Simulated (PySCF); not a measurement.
PySCF 2.14.0, PBE0/def2-svp: Se(I)(SH) (S[Se]I), 4 atoms. The geometry is a generated start, not checked to be a minimum at this level.

```json
{
 "task": "energy",
 "method": "pbe0",
 "basis": "def2-svp",
 "mol.max_memory": "7000 MB",
 "mf.init_guess": "minao (default)",
 "mf.DIIS": "CDIIS (default)",
 "mf.diis_space": "8 (default)",
 "mf.conv_tol": "1e-09 (default)",
 "mf.grids.level": "3 (default)",
 "effective_core_potentials": "those of the basis set, past Kr",
 "basis functions (reference run)": "81",
 "grid points (reference run)": "71072"
}
```

```xyz
4

Se     0.1187     0.6074     1.0134
I      1.9453     1.4033    -0.5073
S     -1.2907    -0.3877    -0.2753
H     -0.7733    -1.6230    -0.2307
```

The reference run uses exact four-centre integrals. Each setting ran once; only counts and results are compared.

Settings tried, all else as in the reference:
- COSX exchange (sgx_fit, pjs) with fitted J, mf.with_df.grids_level_i = 1, mf.with_df.grids_level_f = 1
- density fitting of J alone, exact K
- density fitting
- density fitting, auxbasis = autoaux
- COSX exchange (sgx_fit, pjs) with fitted J, mf.with_df.grids_level_i = 1, mf.with_df.grids_level_f = 4
- density fitting, auxbasis = def2-universal-jfit
- COSX exchange (sgx_fit, pjs) with fitted J, mf.with_df.grids_level_i = 1, mf.with_df.grids_level_f = 3
- COSX exchange (sgx_fit, pjs) with fitted J, mf.with_df.grids_level_i = 1, mf.with_df.grids_level_f = 2 (default)

Problem. Sort the settings: which keep to the reference within 1.0 meV/atom in energy, and which don't?

Solution. Within it: density fitting; density fitting, auxbasis = autoaux; COSX exchange (sgx_fit, pjs) with fitted J, mf.with_df.grids_level_i = 1, mf.with_df.grids_level_f = 2 (default); density fitting of J alone, exact K; COSX exchange (sgx_fit, pjs) with fitted J, mf.with_df.grids_level_i = 1, mf.with_df.grids_level_f = 4; COSX exchange (sgx_fit, pjs) with fitted J, mf.with_df.grids_level_i = 1, mf.with_df.grids_level_f = 3; COSX exchange (sgx_fit, pjs) with fitted J, mf.with_df.grids_level_i = 1, mf.with_df.grids_level_f = 1. Outside: density fitting, auxbasis = def2-universal-jfit.

```tsv
setting	energy against the reference
density fitting	−0.12 meV/atom
density fitting, auxbasis = autoaux	−0.15 meV/atom
COSX exchange (sgx_fit, pjs) with fitted J, mf.with_df.grids_level_i = 1, mf.with_df.grids_level_f = 2 (default)	−0.35 meV/atom
density fitting of J alone, exact K	−0.39 meV/atom
COSX exchange (sgx_fit, pjs) with fitted J, mf.with_df.grids_level_i = 1, mf.with_df.grids_level_f = 4	−0.39 meV/atom
COSX exchange (sgx_fit, pjs) with fitted J, mf.with_df.grids_level_i = 1, mf.with_df.grids_level_f = 3	−0.43 meV/atom
COSX exchange (sgx_fit, pjs) with fitted J, mf.with_df.grids_level_i = 1, mf.with_df.grids_level_f = 1	−0.47 meV/atom
density fitting, auxbasis = def2-universal-jfit	+49000 meV/atom
```

Total energies are compared; such shifts often cancel in part in energy differences. sgx_fit (COSX, pjs=True) fits J as well, so its difference is the sum of the grid's shift in exchange and the fit's in Coulomb. def2-universal-jfit is made for Coulomb alone and misses functions that exchange needs. Also tried and not ranked: density fitting, auxbasis = def2-universal-jkfit (same energy as a listed run). The tolerance is a choice made for this comparison.
